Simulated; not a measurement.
BN under load (space group F-43m), the program with PBE, rigid bands. Condition of this run: hydrostatic pressure of 9 GPa (compression positive) (the target of the relaxation). Band gap 4.50 eV, N_c = 2.15e19 cm⁻³ and N_v = 8.39e19 cm⁻³ at 300 K, conductivity masses of 0.389 mₑ (electrons) and 0.699 mₑ (holes). Take k_BT = 0.02585 eV.

### Question
Find the intrinsic carrier density and the intrinsic Fermi level.

### Answer
n_i = √(N_c N_v) exp(−E_g/2k_BT) = 4.25e19 × exp(−87.03) = 6.8e-19 cm⁻³. The level lies (k_BT/2) ln(N_v/N_c) = 18 meV from mid-gap (positive towards the conduction band). Each 0.1 eV added to the gap lowers n_i by a factor of 6.9.

### Question
What thermal injection velocity √(2k_BT/πm) limits a ballistic channel?

### Answer
8.63e6 cm/s for electrons and 6.44e6 cm/s for holes, a ratio of √(m_h/m_e) = 1.34, for dilute carriers.

### Question
A film of it is 3 nm thick. Estimate the confinement energies in an infinite well.

### Answer
ħ²π²/(2m t²) = 0.376 eV·nm²/(m/mₑ × t²) gives 107 meV for electrons and 59.8 meV for holes, so the gap would widen to about 4.67 eV. Finite barriers and nonparabolic bands lower this, and with several valleys or bands the heaviest mass along the normal sets the lowest level, not this average.

Rigid bands with the computed gap; masses take one relaxation time for all states. Spin-orbit coupling is left out. Geometry: cell and atoms relaxed with PBEsol.
